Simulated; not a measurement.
Start from PbS (space group P6_3/mmc, No. 194; a = 4.9507 Å, c = 5.9159 Å).

Computed with Kohn–Sham DFT with the PBEsol functional, run with PAW and 420 eV plane waves, no spin-orbit coupling.

For the base:

| Item | Result |
|---|---|
| Density | 6.33 g/cm³ |

It is then changed as follows: a negative pressure of −2 GPa.

Task: What does the calculation give for the density and mean gap deformation potential ΔEg/Δln V after the change?

Result: The density decreases by 0.30 g/cm³ to 6.03 g/cm³; the mean gap deformation potential ΔEg/Δln V amounts to +1.5 eV.

With Pb present, leaving out spin-orbit coupling can shift gaps and masses markedly. This hexagonal cell, with five S neighbours around each Pb, is hypothetical: PbS crystallises in the rock-salt structure. Its stability against distortions that lower the symmetry further was not tested. The base started in P6_3mc and relaxed to P6_3/mmc at this level.
